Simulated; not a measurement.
**ZnS, element substitutions**

Base system: ZnS in the wurtzite structure (space group P6_3mc, No. 186; a = 3.782 Å, c = 6.208 Å).

Each row replaces one element on all its sites; cell and atoms are relaxed.

Computed with PBEsol (PAW; 420 eV plane waves; scalar-relativistic without spin-orbit coupling).

```
variant  band gap  lattice parameter a       space group
-------  --------  -------------------  ----------------
base      2.15 eV              3.782 Å  P6_3mc (No. 186)
S → Mo       zero                    –                 …
Zn → Sc      zero              3.937 Å  P6_3mc (No. 186)
Zn → Ge   0.59 eV              4.532 Å  P6_3mc (No. 186)
Zn → Zr      zero              3.475 Å  P6_3mc (No. 186)
```

Some entries are withheld; estimate them.


- S → Mo, space group: P6_3/mmc (No. 194)

Whether these cells are dynamically stable was not tested. As relaxed here, ZnMo, ScS, GeS and ZrS are hypothetical phases, not in the database extracts checked. The final runs are not spin-polarised. GeS and ZrS changed shape or symmetry markedly on relaxing and may have left the parent's structure type. ScS has a high density of states at the Fermi level and may be magnetic at this level. Gaps under 0.05 eV, about the width of the smearing, are given as zero. The zero or small gap of ZrS can change with the level of theory.
